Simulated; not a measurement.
Functionals compared on the (10-10) surface of hcp Mg in its 1x1 cell, outermost plane spacing 0.92 Å in the ideal cut, in the program (plane waves, PAW). The structure was relaxed with PBE; the other rows are single points on it, each with its references at the same level. Cutoff 420 eV (500 eV for r2SCAN).

Set-up: 10 atoms, 12.0 Å thick at the start; mesh 12x7x1; 0.1 eV smearing; dipole correction on; all atoms relaxed; start symmetry kept, larger cells not searched; no spin, no spin-orbit, no U. These notes are the PBE run's.

| functional | surface energy (J/m²) | work function of the top face (eV) | rough cost of the single point |
|---|---|---|---|
| PBE | 0.63 | 3.55 | – |
| LDA | 0.70 | 3.69 | around 50 core-seconds (rough) |
| PBEsol | ? | ? | about 50 core-seconds (a rough figure) |
| RPBE | 0.58 | 3.48 | around 50 core-seconds (rough) |
| r2SCAN | 0.69 | 3.61 | about 110 core-seconds (a rough figure) |

Q: What belongs in the gaps?

A: 
- PBEsol, surface energy (J/m²): 0.69
- PBEsol, work function of the top face (eV): 3.60

The program is an electronic-structure code.
